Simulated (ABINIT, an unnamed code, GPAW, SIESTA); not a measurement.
## Code comparison for MoSi₂ (P1, 3 atoms in the cell)

Self-consistent single point.

```
MoSi2
1.0
   -1.60500     1.60500     3.92500
    1.60500    -1.60500     3.92500
    1.60500     1.60500    -3.92500
Si Mo
2 1
Cartesian
  0.00448  -0.03254   5.19481
 -0.08115   0.00581   2.67200
  0.07667   0.02672  -0.01681
```

Shared settings, as the unnamed code writes them: kpoints.mp_grid.grid = 4 4 6; scf.occupations.method = gaussian; scf.occupations.width = 0.0073 Ry. Potentials and cutoffs stand in the table.

| code | model | pressure (GPa) | largest force (eV/Å) | cutoff |
|---|---|---|---|---|
| GPAW | PBE, GPAW PAW datasets PBE (gpaw-data 1.0.1) | 4.60 | 1.531 | 600 eV |
| ABINIT | PBE, PAW (JTH v2.0 PBE PAW) | 4.03 | 1.504 | 20 Ha |
| unnamed code | PBE, default PAW files | 3.88 | 1.498 | 30.9 Ry |
| SIESTA | GGA PBE, numerical atomic orbitals DZP, PseudoDojo PBE standard norm-conserving potentials (rewritten from UPF to PSML) | 5.06 | 1.551 | grid 300 Ry |

Size of the force on each atom (eV/Å): Sizes of forces hide their directions.

```csv
code,Si1,Si2,Mo3
GPAW,0.693,1.531,1.420
ABINIT,0.679,1.504,1.398
unnamed code,0.677,1.498,1.391
SIESTA,0.712,1.551,1.406
```

On the unnamed code's run: spin polarisation is off.

The spread over the programs that give each value: pressure within 1.18 GPa; largest force within 0.053 eV/Å.

SIESTA uses small atom-centred bases, whose incompleteness enters pressures, forces and empty levels differently from a plane-wave cutoff. The unnamed code's pressure is given at a fixed set of plane waves, as the other plane-wave codes print theirs; with its correction for the finite basis it is 3.92 GPa. In the pressure, SIESTA (by 1.03) lies more than 1 GPa from the median of the plane-wave programs.

On the base mesh (7 7 9) the same programs gave: the unnamed code pressure 3.78 GPa; ABINIT pressure 3.93 GPa; GPAW pressure 4.48 GPa; SIESTA pressure 4.99 GPa.

The starting cell has typed, rounded lattice constants, without a prior relaxation at this level. Its atoms were displaced at random from the sites of space group no. 139.

Left out of this page: Elk (not drawn, or without a comparable value).

Keys are those of the unnamed code.
